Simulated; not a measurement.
Structures of equal composition on the (111) surface of silicon (Si plane on top): (√3x√3)R30° Ge adatom at H3; (√3x√3)R30° Ge adatom at T4. The slabs share one bottom face, and each structure is named by its start. These are constructed structures in small cells; real faces may alloy, dewet or reconstruct in larger ones, and not all known structures of the face are among them. Slabs of about 13 Å with all that they carry, Fermi-Dirac smearing of 0.025 eV. Bottom of the slabs: F caps. Relaxed from the named starts with such symmetry as they have, on meshes of like density; energies extrapolated to zero smearing; no spin-orbit coupling, no U. Spin-polarised runs, if any, are marked in brackets, and their order is one that fits the cell; the others ran without spin. Where a second, spin-polarised start was run, the lower counts.

Calculation: r2SCAN, at the PBE geometry (plane waves to 500 eV, PAW).

Problem. Rank these by energy per 1x1 cell (lowest first), as r2SCAN, at the PBE geometry gives it.

Solution. (√3x√3)R30° Ge adatom at T4 (0.000 eV [spin, 0.5 μB a √3x√3 cell], no gap over 0.04 eV on the mesh), (√3x√3)R30° Ge adatom at H3 (0.224 eV [spin, 0.5 μB a √3x√3 cell], no gap over 0.04 eV on the mesh)
